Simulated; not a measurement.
An input (r2SCAN+rVV10 (PAW; 500 eV plane waves; no spin-orbit coupling)):

Input:
```yaml
crystal:
  lattice:
    - [2.143007188, 1.2372657769, 10.3095365027]
    - [-2.143007188, 1.2372657769, 10.3095365027]
    - [0, -2.4745315537, 10.3095365027]
  atoms:
    - { symbol: Sb, position: [0.3972529394, 0.3972529394, 0.3972529394] }
    - { symbol: Sb, position: [0.6027470606, 0.6027470606, 0.6027470606] }
    - { symbol: Te, position: [0, 0, 0] }
    - { symbol: Te, position: [0.2145409062, 0.2145409062, 0.2145409062] }
    - { symbol: Te, position: [0.7854590938, 0.7854590938, 0.7854590938] }
basis: { ecutwfc: 500, ecutrho_ratio: 4, xc_grid: 4, fft_grid_basis: typed }
kpoints: { mp_grid: { grid: [9, 9, 9] } }
hamiltonian:
  xc: r2scan
  dispersion: rvv10
  pseudopotentials: { kind: paw }
scf: { occupations: { method: fermi_dirac, width: 0.05 }, convergence: { dr2_threshold: 0.0000000005 } }
output: { forces: true, stress: true }
checkpoint: { write: state.ck, write_every: 1000 }
```

Task: Which symmetry and how many k-points will the program report, and about how many plane waves at Γ?

Result: Space group R-3m (ITA 166) with 12 operations, k-points 85 of 729, and 4177 plane waves at Γ.

No phonon test of stability was made. The cell was made from Bi2Te3 by this change: Bi → Sb.
